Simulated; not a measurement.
Consider this model of liquid or glassy (it is in mid-quench) Ni$_{22}$Pt$_{2}$Si$_{24}$. The frame is taken from the quench, at a set temperature of 2030 K (mean kinetic temperature of the ramp that ends there 2238 K), run with the CHGNet potential and a short-range wall. The volume is set by the preparation, not predicted. It is a model cell: composition and starting density were chosen by hand, and all elements were melted together. Levels lie close to the Fermi energy in this frame, and no moments were tried. The stretch lasted under a few ps.

```yaml
crystal:
  lattice:
    - [8.55268, 0.00000, 0.00000]
    - [0.00000, 8.55268, 0.00000]
    - [0.00000, 0.00000, 8.55268]
  atoms:
    - { symbol: Ni, position: [0.32734, 0.07145, 0.50449] }
    - { symbol: Ni, position: [0.24279, 0.38765, 0.64189] }
    - { symbol: Ni, position: [0.50238, 0.14475, 0.71401] }
    - { symbol: Ni, position: [0.79607, 0.52704, 0.50116] }
    - { symbol: Ni, position: [0.74459, 0.48316, 0.87885] }
    - { symbol: Ni, position: [0.37569, 0.82576, 0.96397] }
    - { symbol: Ni, position: [0.57589, 0.66259, 0.74093] }
    - { symbol: Ni, position: [0.11571, 0.20924, 0.84525] }
    - { symbol: Ni, position: [0.53581, 0.73587, 0.28532] }
    - { symbol: Ni, position: [0.04317, 0.77338, 0.20830] }
    - { symbol: Ni, position: [0.22819, 0.95991, 0.24572] }
    - { symbol: Ni, position: [0.74082, 0.97244, 0.63934] }
    - { symbol: Ni, position: [0.01919, 0.96678, 0.70409] }
    - { symbol: Ni, position: [0.93483, 0.97395, 0.38072] }
    - { symbol: Ni, position: [0.00132, 0.11643, 0.10749] }
    - { symbol: Ni, position: [0.36951, 0.54419, 0.92192] }
    - { symbol: Ni, position: [0.83648, 0.80017, 0.84188] }
    - { symbol: Ni, position: [0.84592, 0.22883, 0.40533] }
    - { symbol: Ni, position: [0.58596, 0.34991, 0.05378] }
    - { symbol: Ni, position: [0.13604, 0.50172, 0.19637] }
    - { symbol: Ni, position: [0.77122, 0.29745, 0.69580] }
    - { symbol: Ni, position: [0.37888, 0.59201, 0.52492] }
    - { symbol: Pt, position: [0.77812, 0.90392, 0.12030] }
    - { symbol: Pt, position: [0.37549, 0.23430, 0.20988] }
    - { symbol: Si, position: [0.86247, 0.06950, 0.89419] }
    - { symbol: Si, position: [0.72433, 0.49671, 0.22610] }
    - { symbol: Si, position: [0.24414, 0.70872, 0.73564] }
    - { symbol: Si, position: [0.30613, 0.68812, 0.16828] }
    - { symbol: Si, position: [0.04250, 0.42111, 0.44137] }
    - { symbol: Si, position: [0.31347, 0.31182, 0.96751] }
    - { symbol: Si, position: [0.27266, 0.01784, 0.82670] }
    - { symbol: Si, position: [0.61952, 0.67989, 0.00013] }
    - { symbol: Si, position: [0.58345, 0.95565, 0.88698] }
    - { symbol: Si, position: [0.51415, 0.41829, 0.36320] }
    - { symbol: Si, position: [0.74336, 0.15321, 0.16827] }
    - { symbol: Si, position: [0.51612, 0.41781, 0.69276] }
    - { symbol: Si, position: [0.48029, 0.84253, 0.57594] }
    - { symbol: Si, position: [0.97051, 0.76970, 0.59774] }
    - { symbol: Si, position: [0.98821, 0.21506, 0.63097] }
    - { symbol: Si, position: [0.10894, 0.20018, 0.32483] }
    - { symbol: Si, position: [0.95240, 0.58820, 0.04689] }
    - { symbol: Si, position: [0.79023, 0.74089, 0.38578] }
    - { symbol: Si, position: [0.25861, 0.81552, 0.45836] }
    - { symbol: Si, position: [0.60181, 0.13685, 0.49145] }
    - { symbol: Si, position: [0.92889, 0.32693, 0.97932] }
    - { symbol: Si, position: [0.45949, 0.98621, 0.12902] }
    - { symbol: Si, position: [0.98844, 0.50531, 0.75462] }
    - { symbol: Si, position: [0.08995, 0.87323, 0.96826] }
```

These are PBE, scalar-relativistic without spin-orbit coupling (plane waves to 420 eV, PAW) values and carry that method's errors. Sampling: one k-point at (1/4, 1/4, 1/4); Fermi-Dirac width 0.1 eV; no spin polarisation. One k-point is coarse where levels lie close to the Fermi energy, as here: forces can move by some tenths of an eV/Å on a denser mesh.

Problem. What static pressure (without the ions' kinetic part) does the frame have on this sampling and cutoff?

Solution. 7.52 GPa

Problem. Which atoms bear the largest forces, and how large is the r.m.s. force component?

Solution. Si38 (4.12 eV/Å along [-0.33, -0.85, -0.41]), Ni13 (3.91 eV/Å along [0.58, 0.72, 0.38]), Si35 (3.64 eV/Å along [-0.36, 0.87, 0.34]), Si43 (3.60 eV/Å along [-0.88, -0.02, -0.48]), Si37 (3.40 eV/Å along [0.92, 0.38, 0.14]), Si31 (2.91 eV/Å along [0.58, 0.22, -0.79]), Si46 (2.91 eV/Å along [0.50, 0.26, 0.83]), Pt23 (2.84 eV/Å along [-0.36, -0.89, 0.28]). The r.m.s. component is 1.20 eV/Å.
